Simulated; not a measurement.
# CaScHO2 (model structure, started from the SrVO2H type, P4/mmm, No. 123, 5 atoms in the cell)

Calculation: dielectric-dependent PBEsol hybrid (PAW).

Settings: plane-wave cutoff 460 eV, 6×6×6 k mesh, Fermi–Dirac smearing 0.01 eV, exact-exchange fraction 0.205 as found, scalar-relativistic PAW data made under PBE.

Cell (relaxed with PBEsol):

```xyz
5
Lattice="4.0464 0.0000 0.0000 0.0000 4.0464 0.0000 0.0000 0.0000 3.6993" Properties=species:S:1:pos:R:3 pbc="T T T"
Ca     2.0232     2.0232     1.8497
Sc     0.0000     0.0000     0.0000
O      2.0232     0.0000     0.0000
O      0.0000     2.0232     0.0000
H      0.0000     0.0000     1.8497
```

```yaml
band_gap: 3.74 eV (on the SCF k mesh) (indirect)
smallest_direct_gap_on_the_k_points_sampled: 4.25 eV
direct gap at Γ: 6.17 eV
```

Note: the relaxation could raise the start's symmetry but not lower it, so the cell can be a saddle point; cell and atoms aren't relaxed at this level (pressure -1.2 GPa).

A model structure was made by putting elements into a prototype or built by hand; it is no filed structure, need not be a known phase, and can be a saddle point held by its symmetry.
